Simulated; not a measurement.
Start from ZnF2 in the rutile structure (space group P4_2/mnm, No. 136; a = 4.717 Å, c = 3.129 Å). Axes: x, y, z lie along a, b, c of the conventional cell.

Method: PBEsol (plane waves to 420 eV, PAW, without spin-orbit coupling).

For the base:

| Quantity | Value |
|---|---|
| Electron mass | 0.40 mₑ along c, 0.44 mₑ across (at Γ) |
| Band gap | 3.45 eV |

It is then changed as follows: uniaxial strain ε_zz = +1.20 %, all other strain components held at zero; the atoms relax in the strained cell.

**Question.** Estimate the effect on the electron mass, band gap and stress.

**Answer.** The electron mass changes from 0.40 mₑ along c, 0.44 mₑ across (at Γ) to 0.40 mₑ along z, 0.44 mₑ across (at Γ); the band gap drops by 0.03 eV to 3.42 eV; the stress (xx, yy, zz, yz, xz, xy; compression positive) is (-1.09, -1.09, -2.31, 0.00, 0.00, 0.00) GPa.

Masses are band curvatures over ±0.01 Å⁻¹ around the edge. Whether these cells are dynamically stable was not tested.

The program is a code for electronic structure.
